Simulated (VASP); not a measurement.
**GaN: band gap against strain**

GaN (wurtzite, P6_3mc, 11.359 Å³/atom and stress up to 0.25 GPa in the relaxed cell, c along z) under a strain ε along c (axis z), the other axes held. PBEsol in VASP (plane waves, PAW), 600 eV, 12×12×6 Γ-centred mesh, Gaussian smearing 0.05 eV; ions are relaxed, or left where forces stay under 0.02 eV/Å, within the symmetry of each cell. Gaps are the smallest on the run's k-mesh, which can miss an edge that lies off it, without spin-orbit coupling; in all rows the valence edge lies at Γ and the conduction edge at Γ.

Here s stands for strain and Eg for gap.

| strain (%) | gap (eV) |
|---|---|
| 0.00 | 1.906 |
| 0.50 | 1.853 |
| 1.00 | 1.801 |
| 1.50 | 1.748 |
| 3.00 | ? |

Q: Using a straight line, estimate the missing Eg at s = 3.00 from the other rows, showing the fit.

A: Means: s 0.75000, Eg 1.8270. About the means, the sum of products is -0.13150 and the sum of squares of s is 1.2500; the slope is their ratio. Least squares gives Eg = 1.9059 - 0.10520·s. Residuals (row less fit): 0.0001, -0.0003, 0.0003, -0.0001; standard error 0.0003 (degrees of freedom: 2). Over these rows the gap moves by -10.52 ± 0.03 eV per unit strain. At the withheld row, Eg = 1.9059 - 0.10520 × 3.0 = 1.5903 eV. The calculation gives 1.588 eV, 0.0023 eV below the prediction (0.7 % of the range of Eg in the table). The row lies outside the fitted rows, so this is an extrapolation. The scatter of the fitted rows lies at the last printed digit.

A polynomial of degree 2 through the 6 other runs of the series gives 1.589 there, within about one unit of the last printed digit of the calculated 1.588: a slight smooth curvature accounts for much of the small miss, and the rows give no sign of another band or valley taking over. Rows are the converged runs of the series near zero and its far end; series whose fitted rows scatter by over a few per cent of the range, as at a crossing or softening among them, aren't shown in this form, nor equations of state whose B0' disagrees with the runs' pressures. Most that stay on the fit to the last digits aren't either.
